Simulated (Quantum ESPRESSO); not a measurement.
**Input and output of a self-consistent single point for ZnS (R3m, 2 atoms in the cell) (Quantum ESPRESSO)**

Method: PBE, GBRV 1.5 ultrasoft (PBE) pseudopotentials (plane waves; Quantum ESPRESSO 7.5).

This input was run:

```fortran
&CONTROL
 calculation = 'scf'
 prefix = 'zns'
 outdir = './tmp'
 pseudo_dir = './'
 tprnfor = .true.
 tstress = .true.
/
&SYSTEM
 ibrav = 5
 A = 3.8445749247
 cosAB = 0.500000000000
 nat = 2
 ntyp = 2
 ecutwfc = 50
 ecutrho = 250
 occupations = 'smearing'
 smearing = 'fermi-dirac'
 degauss = 0.00147
/
&ELECTRONS
 conv_thr = 1.0d-10
 mixing_beta = 0.7
/
ATOMIC_SPECIES
Zn    65.3800  zn_pbe_v1.uspp.F.UPF
S     32.0600  s_pbe_v1.4.uspp.F.UPF
ATOMIC_POSITIONS {angstrom}
Zn    0.0000000000    0.0000000000    0.0499961635
S     0.0000000000    0.0000000000    2.3543117108
K_POINTS {automatic}
6 6 6  0 0 0
```

Output (repeated stretches shortened):

```
     G-vector sticks info
     --------------------
     sticks:   dense  smooth     PW     G-vecs:    dense   smooth      PW
     Sum         913     733    235                18149    12939    2277

     bravais-lattice index     =            5
     lattice parameter (alat)  =       7.2652  a.u.
     unit-cell volume          =     271.1606 (a.u.)^3
     number of atoms/cell      =            2
     number of atomic types    =            2
     number of electrons       =        26.00
     number of Kohn-Sham states=           17
     kinetic-energy cutoff     =      50.0000  Ry
     charge density cutoff     =     250.0000  Ry
     scf convergence threshold =      1.0E-10
     mixing beta               =       0.7000
     number of iterations used =            8  plain     mixing
     Exchange-correlation=  SLA  PW   PBX  PBC
                           (   1   4   3   4   0   0   0)

     crystal axes: (cart. coord. in units of alat)
               a(1) = (   0.500000  -0.288675   0.816497 )
               a(2) = (   0.000000   0.577350   0.816497 )
               a(3) = (  -0.500000  -0.288675   0.816497 )

     reciprocal axes: (cart. coord. in units 2 pi/alat)
               b(1) = (  1.000000 -0.577350  0.408248 )
               b(2) = (  0.000000  1.154701  0.408248 )
               b(3) = ( -1.000000 -0.577350  0.408248 )

     ./zn_pbe_v1.uspp.F.UPF
     Pseudo is Ultrasoft, Zval = 20.0
     Using radial grid of  943 points,  6 beta functions with:
     Q(r) pseudized with  8 coefficients,  rinner =    1.100   1.100   1.100
                                                       1.100   1.100

     ./s_pbe_v1.4.uspp.F.UPF
     Pseudo is Ultrasoft + core correction, Zval =  6.0
     Using radial grid of  907 points,  6 beta functions with:
     Q(r) pseudized with  8 coefficients,  rinner =    1.300   1.300   1.300
                                                       1.300   1.300

     atomic species   valence    mass     pseudopotential
     Zn               20.00    65.38000     Zn( 1.00)
     S                 6.00    32.06000     S ( 1.00)

      6 Sym. Ops. (no inversion) found

   Cartesian axes

     site n.     atom                  positions (alat units)
         1        Zn     tau(   1) = (   0.0000000   0.0000000   0.0130043  )
         2        S      tau(   2) = (   0.0000000   0.0000000   0.6123724  )

     number of k points=    32  Fermi-Dirac smearing, width (Ry)=  0.0015
                       cart. coord. in units 2pi/alat
        k(    1) = (   0.0000000   0.0000000   0.0000000), wk =   0.0092593
        k(    2) = (  -0.1666667  -0.0962250   0.0680414), wk =   0.0555556
        k(    3) = (  -0.3333333  -0.1924501   0.1360828), wk =   0.0555556
   [... 29 lines left out ...]

     Dense  grid:    18149 G-vectors     FFT dimensions: (  40,  40,  40)

     Smooth grid:    12939 G-vectors     FFT dimensions: (  36,  36,  36)

     Initial potential from superposition of free atoms

     starting charge      25.9998, renormalised to      26.0000

     Self-consistent Calculation

     iteration #  1     ecut=    50.00 Ry     beta= 0.70
     Davidson diagonalization with overlap
     ethr =  1.00E-02,  avg # of iterations =  4.6

     Threshold (ethr) on eigenvalues was too large:
     Diagonalizing with lowered threshold

     Davidson diagonalization with overlap
     ethr =  4.02E-04,  avg # of iterations =  1.7

     total energy              =    -485.72865034 Ry
     estimated scf accuracy    <       0.10398453 Ry

     iteration #  2     ecut=    50.00 Ry     beta= 0.70
     Davidson diagonalization with overlap
     ethr =  4.00E-04,  avg # of iterations =  2.0

     total energy              =    -485.75146239 Ry
     estimated scf accuracy    <       0.08598055 Ry

     iteration #  3     ecut=    50.00 Ry     beta= 0.70
     Davidson diagonalization with overlap
     ethr =  3.31E-04,  avg # of iterations =  2.0

     total energy              =    -485.77057989 Ry
     estimated scf accuracy    <       0.00315942 Ry

   [... 3 blocks of this kind left out ...]

     iteration #  7     ecut=    50.00 Ry     beta= 0.70
     Davidson diagonalization with overlap
     ethr =  4.79E-10,  avg # of iterations =  2.2

     total energy              =    -485.77134009 Ry
     estimated scf accuracy    <       0.00000005 Ry

     iteration #  8     ecut=    50.00 Ry     beta= 0.70
     Davidson diagonalization with overlap
     ethr =  1.86E-10,  avg # of iterations =  2.0

     End of self-consistent calculation

          k = 0.0000 0.0000 0.0000 (  1639 PWs)   bands (ev):

  -118.3440 -72.5139 -72.5139 -72.5127  -6.5234   0.1867   0.2487   0.2487
     0.7068   0.7068   6.4410   6.5244   6.5244   8.5254  12.8650  12.8650
    12.9206

          k =-0.1667-0.0962 0.0680 (  1609 PWs)   bands (ev):

  -118.3440 -72.5138 -72.5138 -72.5126  -6.3282   0.2166   0.2653   0.2772
     0.7049   0.7066   4.8542   6.2068   6.3030   9.6343  12.8269  13.2091
    13.3347

   [... 30 blocks of this kind left out ...]

     the Fermi energy is     7.7714 ev

!    total energy              =    -485.77134010 Ry
     estimated scf accuracy    <          9.5E-11 Ry
     smearing contrib. (-TS)   =       0.00000000 Ry
     internal energy E=F+TS    =    -485.77134010 Ry

     The total energy is F=E-TS. E is the sum of the following terms:
     one-electron contribution =    -457.01583423 Ry
     hartree contribution      =     235.20502627 Ry
     xc contribution           =     -50.68730394 Ry
     ewald contribution        =    -213.27322820 Ry

     convergence has been achieved in   8 iterations

     Forces acting on atoms (cartesian axes, Ry/au):

     atom    1 type  1   force =     0.00000000   -0.00000000   -0.01187273
     atom    2 type  2   force =    -0.00000000    0.00000000    0.01187273

     Total force =     0.016791     Total SCF correction =     0.000017

          total   stress  (Ry/bohr**3)                   (kbar)     P=        1.63
  -0.00003347  -0.00000000   0.00000000           -4.92       -0.00        0.00
  -0.00000000  -0.00003347  -0.00000000           -0.00       -4.92       -0.00
   0.00000000  -0.00000000   0.00010018            0.00       -0.00       14.74

   JOB DONE.
```

The run converged in 8 iterations.

The starting cell has typed, rounded lattice constants, without a prior relaxation at this level. Its lattice was rescaled by up to half a per cent. One atom was moved a little off its site on purpose.
